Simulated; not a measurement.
Start of a relaxation of (CdS)6/(MgS)6 wurtzite (0001) superlattice on MgS (MgS held in this type, which need not be the stable form):

```xyz
24
Lattice="4.0541 0.0000 0.0000 -2.0270 3.5110 0.0000 0.0000 0.0000 40.6251" Properties=species:S:1:pos:R:3 pbc="T T T"
Cd     0.0000     2.3406     0.0000
S      0.0000     2.3406     2.6501
Cd     2.0271     1.1703     3.5240
S      2.0271     1.1703     6.1741
Cd     0.0000     2.3406     7.0481
S      0.0000     2.3406     9.6982
Cd     2.0271     1.1703    10.5721
S      2.0271     1.1703    13.2222
Cd     0.0000     2.3406    14.0962
S      0.0000     2.3406    16.7462
Cd     2.0271     1.1703    17.6202
S      2.0271     1.1703    20.2703
Mg     0.0000     2.3406    21.0755
S      0.0000     2.3406    23.5171
Mg     2.0271     1.1703    24.3223
S      2.0271     1.1703    26.7639
Mg     0.0000     2.3406    27.5691
S      0.0000     2.3406    30.0107
Mg     2.0271     1.1703    30.8159
S      2.0271     1.1703    33.2575
Mg     0.0000     2.3406    34.0627
S      0.0000     2.3406    36.5043
Mg     2.0271     1.1703    37.3095
S      2.0271     1.1703    39.7511
```

All values below come from PBE (plane waves to 420 eV, PAW). No spin–orbit coupling. Its k-point mesh 9×9×1, Fermi–Dirac width 0.01 eV.

Held fixed: cell quantities a, b, angles; free forces relaxed under 0.02 eV/Å.

What does it relax into, and how much energy is released?

The energy falls by 0.163 eV, and the end has space group P3m1, which the start had and the run cannot lower.

```xyz
24
Lattice="4.0541 0.0000 0.0000 -2.0270 3.5110 0.0000 0.0000 0.0000 40.6020" Properties=species:S:1:pos:R:3 pbc="T T T"
Cd     0.0000     2.3406     0.0900
S      0.0000     2.3406     2.6489
Cd     2.0270     1.1703     3.6025
S      2.0270     1.1703     6.1631
Cd     0.0000     2.3406     7.1175
S      0.0000     2.3406     9.6781
Cd     2.0270     1.1703    10.6326
S      2.0270     1.1703    13.1932
Cd     0.0000     2.3406    14.1473
S      0.0000     2.3406    16.7079
Cd     2.0270     1.1703    17.6666
S      2.0270     1.1703    20.2278
Mg     0.0000     2.3406    21.0068
S      0.0000     2.3406    23.4722
Mg     2.0270     1.1703    24.2599
S      2.0270     1.1703    26.7241
Mg     0.0000     2.3406    27.5115
S      0.0000     2.3406    29.9754
Mg     2.0270     1.1703    30.7630
S      2.0270     1.1703    33.2267
Mg     0.0000     2.3406    34.0144
S      0.0000     2.3406    36.4778
Mg     2.0270     1.1703    37.2633
S      2.0270     1.1703    39.7344
```
